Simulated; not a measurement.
Al2Cu: response to strain

The parent structure is Al2Cu (space group I4/mcm, No. 140).

```xyz
6
Lattice="-3.0298 3.0298 2.4373 3.0298 -3.0298 2.4373 3.0298 3.0298 -2.4373" Properties=species:S:1:pos:R:3 pbc="T T T"
Al     0.9591     3.9889     0.0000
Al     0.9591     2.0707     2.4373
Al     2.0707     0.9591     0.0000
Al     2.0707    -0.9591     2.4373
Cu     0.0000     0.0000     1.2186
Cu     0.0000     0.0000     3.6559
```

Cartesian axes are those of the cell as printed.

Strains are applied to the cell and any free atomic positions relax; under biaxial strain the out-of-plane vector relaxes too; under stress the whole cell relaxes.

The values are results of PBE (PAW, no spin-orbit coupling), not measurements.

Notes on the quantities. energy relative to the base: free energy F; pressure: mean of the normal stresses, compression positive.

```json
[
 {"change": "base", "energy relative to the base": "0 meV/atom", "volume per atom": "14.92 Å³", "pressure": "0.0 GPa", "space group": "I4/mcm (No. 140)"},
 {"change": "biaxial strain +0.92 %, plane normal [001], relaxed out of plane", "energy relative to the base": "+1.6 meV/atom", "volume per atom": "15.08 Å³", "pressure": "-1.1 GPa", "space group": "I4/mcm (No. 140)"},
 {"change": "biaxial strain +0.96 %, plane normal [001], relaxed out of plane", "energy relative to the base": "+1.7 meV/atom", "volume per atom": "15.08 Å³", "pressure": "-1.1 GPa", "space group": "I4/mcm (No. 140)"},
 {"change": "biaxial strain +4.52 %, plane normal [001], relaxed out of plane", "energy relative to the base": "+35 meV/atom", "volume per atom": "15.94 Å³", "pressure": "-5.5 GPa", "space group": "I4/mcm (No. 140)"},
 {"change": "isotropic strain −3.49 %", "energy relative to the base": "+58 meV/atom", "volume per atom": "13.41 Å³", "pressure": "13.5 GPa", "space group": "I4/mcm (No. 140)"},
 {"change": "isotropic strain +4.43 %", "energy relative to the base": "+70 meV/atom", "volume per atom": "16.99 Å³", "pressure": "-9.6 GPa", "space group": "I4/mcm (No. 140)"},
 {"change": "isotropic strain +5.84 %", "energy relative to the base": "+116 meV/atom", "volume per atom": "17.68 Å³", "pressure": "-11.4 GPa", "space group": "I4/mcm (No. 140)"},
 {"change": "uniaxial strain ε_zz = +1.12 %", "energy relative to the base": "+1.0 meV/atom", "volume per atom": "15.08 Å³", "pressure": "-1.0 GPa", "space group": "I4/mcm (No. 140)"},
 {"change": "tensor shear ε_xy = −2.75 %", "energy relative to the base": "___", "volume per atom": "14.90 Å³", "pressure": "___", "space group": "Fmmm (No. 69)"},
 {"change": "uniaxial stress, 1 GPa tension along x", "energy relative to the base": "+0.4 meV/atom", "volume per atom": "14.96 Å³", "pressure": "–", "space group": "Ibam (No. 72)"}
]
```

Q: What belongs in the blanks?

A: 
- tensor shear ε_xy = −2.75 %, energy relative to the base: +5.9 meV/atom
- tensor shear ε_xy = −2.75 %, pressure: 0.2 GPa

A biaxial case was relaxed in a doubled cell and then solved in the primitive one. Without a gap, meshes like the base's 12×12×12 leave anisotropic stresses uncertain by several tenths of a GPa, and small strain energies with them. Stability under load was not tested beyond the relaxation. All final runs are without spin polarisation.
